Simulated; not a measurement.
Rock-salt CsH was calculated with PBEsol (plane waves, PAW).

Settings: plane-wave cutoff 520 eV, 10×10×10 k mesh, Fermi–Dirac smearing 0.01 eV, scalar-relativistic PAW data made under PBE.

Cell (relaxed at this level):

```xyz
2
Lattice="0.0000 3.1266 3.1266 3.1266 0.0000 3.1266 3.1266 3.1266 0.0000" Properties=species:S:1:pos:R:3 pbc="T T T"
Cs     0.0000     0.0000     0.0000
H      3.1266     3.1266     3.1266
```

Problem. Give the computed band gap, Γ–Γ gap and bulk modulus B0.

Solution. 
* **band gap**: 2.06 eV (on the SCF k mesh)
* **Γ–Γ gap**: 7.03 eV
* **bulk modulus B0**: 10.1 GPa

Note: the bulk modulus is −V dP/dV from two relaxed cells at ±2 % in volume; the volume lies 6 % below that of the published cell.

Spin–orbit coupling is not included.

The program is a quantum-chemistry and plane-wave code.
